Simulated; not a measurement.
The parent structure is CdF$_{2}$ in the fluorite structure (space group Fm-3m, No. 225; a = 5.384 Å). Axes: x, y, z lie along the cube axes.

Now apply this change: uniaxial stress, 0.5 GPa tension along z; all other stress components relax to zero.

Levels (PAW): PBEsol (420 eV, spin-orbit coupling left out); r2SCAN (500 eV, scalar-relativistic without spin-orbit coupling); HSE06 (420 eV, scalar-relativistic without spin-orbit coupling).

At the geometry relaxed with PBEsol, these levels gave the following band gaps, in shuffled order: (a) 3.79 eV, (b) 2.93 eV, (c) 5.21 eV.

**Question.** Match each gap to its level.

**Answer.** (a) r2SCAN; (b) PBEsol; (c) HSE06.

Single points use the geometry relaxed with PBEsol. The hybrid gap comes from the SCF mesh plus the semilocal run's edge points and a few special points and is an upper bound. Load acts through the strain it causes; cell and atoms are relaxed under it. Stability under load was not tested beyond the relaxation.
